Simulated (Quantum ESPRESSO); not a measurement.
Results of PBE (plane waves, norm-conserving pseudopotentials; Quantum ESPRESSO) for rutile FeF₂.

Numerical settings: plane-wave cutoff 1224 eV, 6×6×8 k mesh (along the axes of the cell as run), Fermi–Dirac smearing 0.05 eV, ferromagnetic start, spin-polarised with parallel moments.

Cell (relaxed at this level):

```
FeF2
1.0
    4.73590     0.00000     0.00000
    0.00000     4.73590     0.00000
    0.00000     0.00000     3.35560
Fe F
2 4
Direct
  0.00000   0.00000   0.00000
  0.50000   0.50000   0.50000
  0.30044   0.30044   0.00000
  0.69956   0.69956   0.00000
  0.19956   0.80044   0.50000
  0.80044   0.19956   0.50000
```

Problem. Predict the band gap.

Solution. 
band gap: 0.28 eV (on the SCF k mesh)

Measured, for comparison: band gap 3.4 eV (temperature not stated, no zero-point or thermal correction; as tabulated in Kim et al. (2020), doi:10.1038/s41597-020-00723-8). Computed (rounded) less measured: band gap -3.12 eV.

Note: SCF correction compared to forces is large; the magnetic order was assumed, not searched for or taken from measurement; the relaxation could not lower the start's symmetry, so the cell can be a saddle point above a distorted one.

Computed values are for the static lattice.

Cost on a shared machine: around 40 core-minutes (rough).
